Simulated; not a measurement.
# CuF2 (hypothetical undistorted rutile structure; ferromagnetic)

Space group P4₂/mnm (No. 136); a = 4.659 Å, b = 4.659 Å, c = 3.094 Å, α = 90.00°, β = 90.00°, γ = 90.00°

```
atom  site  symmetry       x       y       z
----  ----  --------  ------  ------  ------
Cu      2b      m.mm  0.0000  0.0000  0.5000
F       4g      m.2m  0.3045  0.3045  0.5000
```

Calculations: PBEsol (PAW; 420 eV plane waves; no spin-orbit coupling). k-mesh 18×10×10 (Γ-centred); smearing 0.05 eV (Fermi–Dirac).

| Quantity | Result |
|---|---|
| Volume per atom | 11.19 Å³ |
| Density | 5.02 g/cm³ |
| Band gap | zero |
| Magnetic state | ferromagnetic |
| Total energy | -2729.493 eV/atom (σ→0; compares only within this code and set-up) |

The relaxation started from the monoclinic P2_1/c cell, at first without spin polarisation, and ended in this undistorted rutile structure. Real CuF2 is monoclinic, with Jahn–Teller-distorted octahedra, and is an antiferromagnetic insulator; the zero gap here belongs to the undistorted ferromagnetic cell. Stability against distortions was not tested. No Hubbard U is applied and the magnetic state is the run's own (CuF2 ferromagnetic); other magnetic orders, such as antiferromagnetic order between the two Cu atoms of this cell, were not tried and can change the gap.
